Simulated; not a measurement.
Gap of zinc blende MgSe, (110) cell, strained to CuI (MgSe held in this type, which need not be the stable form; held in plane at the lattice of CuI), on one geometry relaxed at PBE.

Levels used, each named beside its values: r2SCAN (plane waves to 500 eV, PAW); HSE06 (plane waves to 420 eV, PAW). Geometries and values that name no level are of the first. Spin–orbit coupling is left out. Its k-point mesh 7×5×7, Fermi–Dirac width 0.01 eV. HSE06 ran on meshes of its own (5×3×5); its edges and gaps are taken over the mesh and over extra points off it, mostly where PBE has its edges.

```
level   gap (eV)
------  --------
r2SCAN         ?
HSE06       3.33
```

Q: Fill in the missing entries.

A: 
- r2SCAN, gap (eV): 3.05
